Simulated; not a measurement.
Band offset of AlAs/GaAs (001) on Ge by the potential line-up, from a (001) superlattice of 5 double layers of AlAs and 9 of GaAs (both in the zinc blende type), in-plane lattice that of Ge; the cell holds Al5As14Ga9. Offsets are the edge of GaAs less that of AlAs.

Levels used, each named beside its values: PBE (plane waves to 420 eV, PAW); HSE06 (plane waves to 420 eV, PAW). Geometries and values that name no level are of the first. No spin–orbit coupling; PBE gaps are too small against experiment. So is HSE06's gap of GaAs here, since PBE makes the lattice of Ge too wide and the stretched GaAs has a narrower gap; this makes the conduction offset too large. Its k-point mesh 8×8×1, Fermi–Dirac width 0.01 eV. HSE06 ran on meshes of its own (5×5×4); its edges and gaps are taken over the mesh and over extra points off it, mostly where PBE has its edges.

```csv
quantity (eV),AlAs,GaAs
valence edge over the bulk's mean potential (HSE06),0.616,1.196
conduction edge over the same (HSE06),2.675,2.136
```

In the superlattice the mean electrostatic potential energy in GaAs lies -0.097 eV against that in AlAs (PBE).

Work out the offsets and the type of alignment.

Valence: 1.196 − (0.616) + (-0.097) = +0.48 eV. Conduction: 2.136 − (2.675) + (-0.097) = -0.64 eV. The junction is type I (straddling).
